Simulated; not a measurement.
## A computed series for Rb2GeF6: element substitutions

Take Rb₂GeF₆ (space group Fm-3m, No. 225; a cell from a computed database, its experimental status unchecked) as the base.

```
Rb2GeF6
1.0
    0.00000     4.26776     4.26776
    4.26776     0.00000     4.26776
    4.26776     4.26776     0.00000
Rb Ge F
2 1 6
Direct
  0.75000   0.75000   0.75000
  0.25000   0.25000   0.25000
  0.00000   0.00000   0.00000
  0.78721   0.78721   0.21279
  0.21279   0.21279   0.78721
  0.21279   0.78721   0.78721
  0.78721   0.21279   0.21279
  0.78721   0.21279   0.78721
  0.21279   0.78721   0.21279
```

Each row replaces one element on all its sites; cell and atoms are relaxed.

Method: PBEsol, PAW, 420 eV (no SOC). The Cd and Bi variants are ferromagnetic, with 2.0 and 0.8 μB per formula unit; the base and the Li variant were run without spin polarisation.

| variant | band gap | volume per atom |
|---|---|---|
| base | 6.25 eV | 17.27 Å³ |
| Ge → Cd | ? | ? |
| Ge → Bi | zero | 20.03 Å³ |
| Rb → Li | 5.86 eV | 11.75 Å³ |

### Question
Complete the table.

### Answer

- Ge → Cd, band gap: 0.44 eV
- Ge → Cd, volume per atom: 18.18 Å³

Other magnetic orders, which the real material may have, were not ruled out. Stability against distortions was not tested. As relaxed here, Rb2CdF6 and Li2GeF6 are hypothetical phases, not in the database extracts checked. The Rb2BiF6 cell was also made by substitution. It holds all Bi atoms equivalent, as Bi(IV), which rules out a split into Bi(III) and Bi(V) that could open a gap. Where the two band edges lie in opposite spin channels, the gap is a spin-flip gap.
